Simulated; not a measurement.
The reference is ZnS (space group R3m, No. 160; a = 3.784 Å, c = 27.900 Å (hexagonal axes)).

Structures relaxed with PBEsol, PAW, 420 eV (scalar-relativistic without spin-orbit coupling).

Base:

Simulated powder pattern, Cu Kα1, λ = 1.54056 Å (kinematic, ideal powder, no thermal factors, no anomalous dispersion; the 14 strongest lines at most, above 2 %, up to 2θ = 90°):

| 2θ (°) | I/Imax (%) | hkl |
|---|---|---|
| 27.38 | 96 | (101) |
| 27.95 | 32 | (012) |
| 28.78 | 83 | (009) |
| 30.11 | 98 | (104) |
| 31.64 | 46 | (015) |
| 37.63 | 15 | (018) |
| 42.52 | 23 | (1 0 10) |
| 48.05 | 100 | (110) |
| 50.81 | 57 | (1 0 13) |
| 53.79 | 39 | (0 1 14) |
| 56.98 | 67 | (119) |
| 57.75 | 15 | (024) |
| 72.52 | 18 | (0 2 13) |
| 89.69 | 16 | (300) |

The change: every S is replaced by O, then cell and atoms are relaxed.

Problem. Predict the new powder pattern.

Solution. 
Simulated powder pattern, Cu Kα1, λ = 1.54056 Å (kinematic, ideal powder, no thermal factors, no anomalous dispersion; the 14 strongest lines at most, above 2 %, up to 2θ = 90°):

```tsv
2θ (°)	d (Å)	I/Imax (%)	hkl
32.25	2.773	67	(101)
32.94	2.717	24	(012)
34.27	2.614	68	(009)
35.56	2.523	100	(104)
37.41	2.402	69	(015)
44.71	2.025	15	(018)
50.69	1.799	16	(1 0 10)
57.07	1.612	59	(110)
60.95	1.519	32	(1 0 13)
64.67	1.440	24	(0 1 14)
68.29	1.372	49	(119)
69.08	1.359	14	(024)
70.26	1.339	11	(205)
88.33	1.106	10	(0 2 13)
```

The indices refer to each structure's own conventional cell; one index is shown for lines that coincide.

Whether these cells are dynamically stable was not tested. As relaxed here, ZnO is a hypothetical phase, not in the database extracts checked. This is not the structure that ZnS has at room temperature and ambient pressure.
